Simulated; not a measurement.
Base system: PtS (space group P4_2/mmc, No. 131; a = 3.4750 Å, c = 6.0674 Å).

Levels (PAW): PBEsol (420 eV, without spin-orbit coupling); r2SCAN (500 eV, without spin-orbit coupling); HSE06 (420 eV, without spin-orbit coupling).

One geometry, relaxed with PBEsol, under each level:

| level | band gap | lowest conduction level above the VBM at special points | electron mass | pressure |
|---|---|---|---|---|
| PBEsol | 0.52 eV | M 0.52 eV; X 1.27 eV; Z 1.52 eV; A 1.76 eV | 0.82 mₑ along c, 1.4 mₑ across (at M) | 0.0 kbar |
| r2SCAN | 0.89 eV | M 0.89 eV; X 1.66 eV; Z 1.81 eV; A 2.14 eV | 0.81 mₑ along c, 1.4 mₑ across (at M) | 31.0 kbar |
| HSE06 | 1.85 eV | M 1.85 eV; X 2.37 eV; Z 2.68 eV; Γ 4.84 eV | – | – |

Single points use the geometry relaxed with PBEsol. Their cutoffs differ, which shifts pressures a little. HSE06 was sampled on its mesh, a few special points and the semilocal edge points, so its gap is an upper bound. With Pt present, leaving out spin-orbit coupling can change the band edges. Effective masses come from finite differences of ±0.01 Å⁻¹. No phonon test of stability was made.
